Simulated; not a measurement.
Start from ZnGeP2 in the chalcopyrite structure (space group I-42d, No. 122; a = 5.424 Å, c = 10.710 Å). Axes: x, y, z lie along a, b, c of the conventional cell.

Computed with PBEsol, no SOC.

The change: uniaxial strain ε_zz = +3.00 %, all other strain components held at zero, atoms relaxed at fixed cell.

Problem. Predict the stress tensor and what it implies for the stiffness.

Solution. Stress of the strained cell less that of the base (GPa, compression positive):
```
  -1.60    0.00    0.00
   0.00   -1.60    0.00
   0.00    0.00   -3.76
```

Then −Δσ_ii/ε with ε = 0.0300 gives secant stiffness values (nonlinear terms included at this strain): C33 ≈ 125 GPa, C13 ≈ 53 GPa and C23 ≈ 53 GPa.

As a check, the harmonic strain energy −½ V₀ Δσ:ε is 6.9 meV/atom; the computed energy rise is 7.0 meV/atom.

No phonon test of stability was made.
